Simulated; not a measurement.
# PdIn: strain along the normal

PdIn (CsCl type, Pm-3m, 18.071 Å³/atom at rest) under an equal strain ε in the (001) plane with the normal axis free, as in a coherent film. PBE in a plane-wave DFT program (PAW, default set), 420 eV, 17×17×17 Γ-centred mesh, Fermi-Dirac smearing 0.10 eV; ions are relaxed within the symmetry of each cell.

Here s stands for strain and y for normal strain.

```
strain (%)  normal strain (%)
----------  -----------------
-1.50                    2.48
-1.00                    1.65
-0.50                    0.83
0.00                     0.00
0.50                    -0.79
1.00                    -1.55
1.50                    -2.25
3.00                        ?
```

Q: Using a straight line, estimate the missing y at s = 3.00 from the other rows, showing the fit.

A: Means: s 0, y 0.053. About the means, the sum of products is -11.105 and the sum of squares of s is 7.0000; the slope is their ratio. Least squares gives y = 0.053 - 1.5864·s. Residuals (row less fit): 0.047, 0.011, -0.016, -0.053, -0.050, -0.017, 0.077; standard error 0.053 (degrees of freedom: 5). The slope, -1.59 ± 0.02, is the elastic response of the normal axis, −2C12/C11 for this plane. At the withheld row, y = 0.053 - 1.5864 × 3.0 = -4.706%. The calculation gives -4.19%, 0.516% above the prediction (7.7 % of the range of y in the table). The row lies outside the fitted rows, so this is an extrapolation. From the scatter of the fitted rows alone, a prediction at this place has a standard error of 0.083%, so the miss is 6.2 times that.

One order more, fitted to all 13 runs of the series, follows each within 0.04, so the miss is the next term of a smooth law. In a metal these values are sensitive to mesh and smearing; energies are taken to zero smearing, stresses follow the free energy. Rows are the converged runs of the series near zero and its far end; series whose fitted rows scatter by over a few per cent of the range, as at a crossing or softening among them, aren't shown in this form. Most that stay on the fit to the last digits aren't either.
